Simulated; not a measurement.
Subject: the energy to turn HC (P2₁/c), a crystal of fulvene (C6H6) molecules, into free benzene molecules, per molecule. It includes the isomerisation of fulvene to benzene, so it is not a lattice energy. Reaction: 6 HC (P2₁/c) → C6H6 (gas).

HC (P2₁/c), 48 atoms in the cell; this is a structure built by hand that this text hasn't matched to a measured one, k-point mesh 3×6×5 on the run's own vectors.
```
CELL_PARAMETERS angstrom
     11.65491     0.00000     0.05576
      0.00000     5.37574     0.00000
     -0.37196     0.00000     7.74881
ATOMIC_POSITIONS crystal
  C  0.89546 0.35944 0.83763
  C  0.79444 0.44113 0.76789
  C  0.77462 0.66488 0.66161
  C  0.66045 0.67801 0.61942
  C  0.60241 0.46345 0.69604
  C  0.68166 0.32240 0.78445
  H  0.90001 0.19142 0.91640
  H  0.97516 0.46032 0.81880
  H  0.84036 0.79583 0.62585
  H  0.61814 0.82310 0.54235
  H  0.51073 0.42664 0.68247
  H  0.66868 0.15147 0.85548
  C  0.10454 0.64056 0.16237
  C  0.20556 0.55887 0.23211
  C  0.22538 0.33512 0.33839
  C  0.33955 0.32199 0.38058
  C  0.39759 0.53655 0.30396
  C  0.31834 0.67760 0.21555
  H  0.09999 0.80858 0.08360
  H  0.02484 0.53968 0.18120
  H  0.15964 0.20417 0.37415
  H  0.38186 0.17690 0.45765
  H  0.48927 0.57336 0.31753
  H  0.33132 0.84853 0.14452
  C  0.10454 0.85944 0.66237
  C  0.20556 0.94113 0.73211
  C  0.22538 0.16488 0.83839
  C  0.33955 0.17801 0.88058
  C  0.39759 0.96345 0.80396
  C  0.31834 0.82240 0.71555
  H  0.09999 0.69142 0.58360
  H  0.02484 0.96032 0.68120
  H  0.15964 0.29583 0.87415
  H  0.38186 0.32310 0.95765
  H  0.48927 0.92664 0.81753
  H  0.33132 0.65147 0.64452
  C  0.89546 0.14056 0.33763
  C  0.79444 0.05887 0.26789
  C  0.77462 0.83512 0.16161
  C  0.66045 0.82199 0.11942
  C  0.60241 0.03655 0.19604
  C  0.68166 0.17760 0.28445
  H  0.90001 0.30858 0.41640
  H  0.97516 0.03968 0.31880
  H  0.84036 0.70417 0.12585
  H  0.61814 0.67690 0.04235
  H  0.51073 0.07336 0.18247
  H  0.66868 0.34853 0.35548
```

An isolated benzene molecule, C6H6 (singlet), in a box of 15 × 16 × 12 Å.
```xyz
12

C      0.0000     1.3965     0.0000
C      1.2094     0.6982     0.0000
C      1.2094    -0.6982     0.0000
C      0.0000    -1.3965     0.0000
C     -1.2094    -0.6982     0.0000
C     -1.2094     0.6982     0.0000
H      0.0000     2.4868     0.0000
H      2.1537     1.2434     0.0000
H      2.1537    -1.2434     0.0000
H      0.0000    -2.4868     0.0000
H     -2.1537    -1.2434     0.0000
H     -2.1537     1.2434     0.0000
```

Plane-wave PAW calculations with the program, its default PAW set, cutoff 420 eV, 500 eV for r2SCAN. The structures are at rest with PBE+D3(BJ); other levels are single points on them. HSE06 runs on coarser k-point meshes, mended by the PBE difference between the two meshes. Neutral cells; Fermi-Dirac smearing of at most 0.05 eV in the solids, energies taken to zero width. The lattices are those relaxed with PBE+D3(BJ), so at other levels the solids can be strained, which adds to the spread. Larger cells are relaxed from a start prepared with the learned potential CHGNet, on a coarser mesh till forces fall under 0.03 eV/Å, which some starts already meet. A dispersion term (D3(BJ), or D4 for r2SCAN) was computed beside these levels and is taken off wherever the name lacks it. No zero-point or thermal terms. Cells are local rest points, mostly with their start's symmetry.

Q: Give the value at the level PBE.

A: -1.49 eV, for 6 HC (P2₁/c) → C6H6 (gas). The value is negative because benzene lies well below its isomer fulvene in energy.

Q: What do the other levels give, and how wide is the spread?

A: 
```csv
Method,value (eV),less PBE
r2SCAN,-1.36,0.13
r2SCAN+D4,-1.08,0.41
HSE06,-1.54,-0.05
```

The levels shown span 0.46 eV, from HSE06 (-1.54) to r2SCAN+D4 (-1.08).
